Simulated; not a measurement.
# CH4 on the (0001) surface of corundum (every outer O closed by H; a constructed slab, bottom: 3 O), one in a cell of 20 Å², started at the site 'top H #3'

Host crystal: corundum, with a band gap (PBE, scalar-relativistic without spin-orbit coupling).

Method: PBE with D3(BJ) dispersion (plane waves to 420 eV, PAW).

Set-up: 29 atoms, 8.3 Å thick at the start with caps and adatoms under the adsorbate (thin: gaps and levels are the slab's own); mesh 5x5x1; 0.01 eV smearing; dipole correction on; 11 atoms held, the rest relaxed; no symmetry held; no spin, no spin-orbit, no U. At the end no host atom lies within bonding distance. In D3-corrected PBE it is, or lies within 0.03 eV of, the lowest of the starts that converged.

```yaml
adsorption energy against CH4(g): -0.21 eV
gap_of_the_slab_on_its_k_mesh: 4.26 eV
highest_filled_level_below_the_top_vacuum_level: 5.46 eV
change_of_the_step_from_the_bottom_to_the_top_vacuum_level_against_the_clean_slab: -0.030 eV
energy_released_by_relaxation: 0.25 eV
height of the binding atom over the mean of the host atoms within 0.3 Å of the top one: 2.268 Å
nearest_host_atoms_of_the_binding_atom: H at 2.59 Å, H at 3.29 Å, O at 3.35 Å
largest_move_of_a_host_atom: 0.08 Å
caution: the clean host was not checked against rearrangement in a larger or rattled cell
note: in the relaxation the adsorbate left its starting site by 1.1 Å
cost: very roughly 8 core-minutes
```

A negative adsorption energy means that the adsorbate is more stable on the surface than in its reference.
